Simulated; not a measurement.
The (111)A surface of zinc-blende InAs, In-terminated, H on every top atom (bottom of the slab: 3 H on 4 bottom sites)

Computed with PBE (plane waves to 420 eV, PAW).

Model: 39-atom slab, 15.0 Å thick at the start with caps and adatoms, 3x3x1 mesh, Fermi-Dirac 0.025 eV, dipole correction, 8 atoms held, the rest relaxed; start symmetry kept, larger cells not searched; spin-polarised, no spin-orbit, no U. The slab shows no gap over 0.04 eV on its mesh. The starting moment vanished. It is one candidate, not shown to be the stable structure of the face.

work function of the top face: 6.01 eV
energy released by relaxation (whole cell, both faces; the largest shift, 0.41 Å, is that of the bottom As without H): 0.63 eV
cost: very roughly 50 core-minutes
